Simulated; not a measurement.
Alloy series in HfO2

Consider HfO₂ in the fluorite structure (space group Fm-3m, No. 225).

```yaml
crystal:
  lattice:
    - [0.00000, 2.52923, 2.52923]
    - [2.52923, 0.00000, 2.52923]
    - [2.52923, 2.52923, 0.00000]
  atoms:
    - { symbol: Hf, position: [0.00000, 0.00000, 0.00000] }
    - { symbol: O, position: [0.25000, 0.25000, 0.25000] }
    - { symbol: O, position: [0.75000, 0.75000, 0.75000] }
```

The other end (x = 1) is ZrO2 in the fluorite structure (space group Fm-3m, No. 225): 10.98 Å³/atom, gap 3.89 eV; this end may not be an ambient phase.

Zr replaces a fraction x of Hf; each row is one arrangement (x, atoms in the cell, starting space group or random), fully relaxed.

Calculations: r2SCAN (PAW, no spin-orbit coupling).

Notes on the quantities. gap character: in this cell's own zone, which can be folded.

| change | shortest interatomic distance | band gap | gap character |
|---|---|---|---|
| base | 2.190 Å | 4.30 eV | – |
| x(Zr) = 0.25, 12 atoms, C2/m | 2.185 Å | 4.11 eV | … |
| x(Zr) = 0.333, 9 atoms, P-3m1 | 2.185 Å | 4.05 eV | indirect, M → Γ |
| x(Zr) = 0.333, 9 atoms, Immm | 2.189 Å | 4.05 eV | direct at X |
| x(Zr) = 0.5, 12 atoms, I4_1/amd | 2.192 Å | 4.02 eV | direct at Γ |
| x(Zr) = 0.75, 12 atoms, Pmmm | 2.191 Å | … | indirect, X → Γ |
| x(Zr) = 0.75, 12 atoms, I4/mmm | … | 3.91 eV | indirect, M → Γ |
| x(Zr) = 0.75, 12 atoms, P4/mmm | 2.194 Å | … | indirect, M → Γ |

**Question.** Complete the table.

**Answer.** 
- x(Zr) = 0.25, 12 atoms, C2/m, gap character: indirect, L₂ → Γ
- x(Zr) = 0.75, 12 atoms, Pmmm, band gap: 3.88 eV
- x(Zr) = 0.75, 12 atoms, I4/mmm, shortest interatomic distance: 2.193 Å
- x(Zr) = 0.75, 12 atoms, P4/mmm, band gap: 3.87 eV

Each cell is one ordered arrangement of few atoms, which overstates ordering effects compared with a random alloy. Spin-orbit coupling, missing from the scalar runs, can matter with Hf. No phonon test of stability was made. This is not the structure that HfO2 has at room temperature and ambient pressure. This is not the structure that ZrO2 has at room temperature and ambient pressure. Labels are those of the standard path for the cell's own space group.
